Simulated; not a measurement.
Levels about the gap of amorphous Si30N44Ge3 (77 atoms in a cell of 884 Å³, 3.15 g/cm³; zone centre alone, so wide bands show as single levels with stretches between that a denser mesh fills), at the geometry that PBE relaxed, where it gives -0.3 GPa on a denser mesh. The participation number counts the atoms over which a state spreads; weights are charges in smoothed Voronoi cells. The levels come from a single point, so bond lengths are those of that geometry. Method of the levels: r2SCAN, scalar-relativistic without spin-orbit coupling. Sampling: the zone centre alone; Fermi-Dirac width 0.01 eV; collinear spin, started from moments on atoms (the moments died out). At PBE the levels at the filled edge of the gap are localised (band-tail or defect states).

It comes from a melt-quench run on a machine-learned potential (CHGNet), relaxed afterwards by DFT. N atoms were pushed apart under 1.9 Å during the dynamics, to hinder bonds among them. The hot cell started wider than the set density and was brought back towards it in steps. It is the lowest in DFT energy of 2 quenches. It is a model cell: composition and starting density were chosen by hand, and all elements were melted together. No dispersion term was used. Its density started from a set value of 3.15 and ended at 3.15 g/cm³. The simulated quench (nominally 380 K/ps over its main leg) is rapid and tends to freeze in more defects than a deposited or slowly cooled glass has. A cell of this size samples the disorder only roughly. The volume was held where the preparation left it, at a PBE pressure of -0.3 GPa (tension). Stress components on the final sampling reach 3.3 GPa.

```json
[
 {"E - E(highest filled), eV": "-0.36", "filling": "filled", "spin": "up", "participation number": "6.9", "largest on": "N, 3 neighbours", "weight N": "0.90", "weight Ge": "0.01", "weight Si": "0.10"},
 {"E - E(highest filled), eV": "-0.26", "filling": "filled", "spin": "dn", "participation number": "9.0", "largest on": "N, 2 neighbours", "weight N": "0.89", "weight Ge": "0.01", "weight Si": "0.10"},
 {"E - E(highest filled), eV": "-0.26", "filling": "filled", "spin": "up", "participation number": "9.0", "largest on": "N, 2 neighbours", "weight N": "0.89", "weight Ge": "0.01", "weight Si": "0.10"},
 {"E - E(highest filled), eV": "-0.14", "filling": "filled", "spin": "up", "participation number": "9.8", "largest on": "N, 2 neighbours", "weight N": "0.89", "weight Ge": "0.01", "weight Si": "0.10"},
 {"E - E(highest filled), eV": "-0.14", "filling": "filled", "spin": "dn", "participation number": "9.8", "largest on": "N, 2 neighbours", "weight N": "0.89", "weight Ge": "0.01", "weight Si": "0.10"},
 {"E - E(highest filled), eV": "0.00", "filling": "filled", "spin": "dn", "participation number": "10.2", "largest on": "N, 2 neighbours", "weight N": "0.90", "weight Ge": "0.01", "weight Si": "0.09"},
 {"E - E(highest filled), eV": "0.00", "filling": "filled", "spin": "up", "participation number": "10.2", "largest on": "N, 2 neighbours", "weight N": "0.90", "weight Ge": "0.01", "weight Si": "0.09"},
 {"E - E(highest filled), eV": "0.98", "filling": "empty", "spin": "dn", "participation number": "6.5", "largest on": "Ge, 4 neighbours", "weight N": "0.52", "weight Ge": "0.36", "weight Si": "0.12"},
 {"E - E(highest filled), eV": "0.98", "filling": "empty", "spin": "up", "participation number": "6.5", "largest on": "Ge, 4 neighbours", "weight N": "0.52", "weight Ge": "0.36", "weight Si": "0.12"},
 {"E - E(highest filled), eV": "1.92", "filling": "empty", "spin": "up", "participation number": "7.3", "largest on": "Ge, 3 neighbours", "weight N": "0.47", "weight Ge": "0.44", "weight Si": "0.09"},
 {"E - E(highest filled), eV": "1.92", "filling": "empty", "spin": "dn", "participation number": "7.3", "largest on": "Ge, 3 neighbours", "weight N": "0.47", "weight Ge": "0.44", "weight Si": "0.09"},
 {"E - E(highest filled), eV": "2.24", "filling": "empty", "spin": "up", "participation number": "7.5", "largest on": "Ge, 4 neighbours", "weight N": "0.47", "weight Ge": "0.41", "weight Si": "0.12"},
 {"E - E(highest filled), eV": "2.24", "filling": "empty", "spin": "dn", "participation number": "7.5", "largest on": "Ge, 4 neighbours", "weight N": "0.47", "weight Ge": "0.41", "weight Si": "0.12"},
 {"E - E(highest filled), eV": "3.31", "filling": "empty", "spin": "up", "participation number": "44.1", "largest on": "Si, 4 neighbours", "weight N": "0.50", "weight Ge": "0.11", "weight Si": "0.39"}
]
```

Most localised among these is the empty level at +0.98 eV, on a Ge atom, which has 4 neighbours (N 1.84 Å, N 1.92 Å, N 1.99 Å, N 2.27 Å).
